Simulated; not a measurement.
## KTaO3, point defects

Base system: a 20-atom supercell of KTaO3 in the cubic perovskite structure (space group Pm-3m, No. 221; a = 4.0232 Å) at its relaxed geometry.

One neutral defect a cell, atoms relaxed at fixed cell.

Calculations: PBE, PAW, 420 eV (spin-orbit coupling left out), earlier PAW set.

| variant | gap of the supercell | largest displacement of a host atom from its site in the perfect cell | pressure | total moment of the cell |
|---|---|---|---|---|
| perfect supercell | 2.17 eV | – | 0.0 GPa | – |
| Li interstitial (started 1.74 Å from the nearest host atom) | zero | 0.29 Å | … | … |
| O on a K site (antisite) | 0.88 eV | … | 0.2 GPa | 3.0 μB |
| Ta on a K site (antisite), symmetric start | zero | 0.07 Å | -1.1 GPa | 3.0 μB |

Problem. What belongs in the blanks?

Solution. 
- Li interstitial (started 1.74 Å from the nearest host atom), pressure: 4.0 GPa
- Li interstitial (started 1.74 Å from the nearest host atom), total moment of the cell: 0.0 μB
- O on a K site (antisite), largest displacement of a host atom from its site in the perfect cell: 0.12 Å

Other magnetic orders, which the real material may have, were not ruled out. In so small a cell the defect repeats every few ångströms: this is an ordered compound, not a dilute defect. A case with no gap was solved on a k-mesh chosen for an insulator, which is coarse for it. Defects with a symmetric start kept the site's symmetry and may sit on a saddle; the others started slightly shaken. With Ta present, leaving out spin-orbit coupling can change the band edges. Seeded moments were not kept for Li interstitial (started 1.74 Å from the nearest host atom). No Hubbard U is applied, and correlation can decide whether such a compound is a metal.
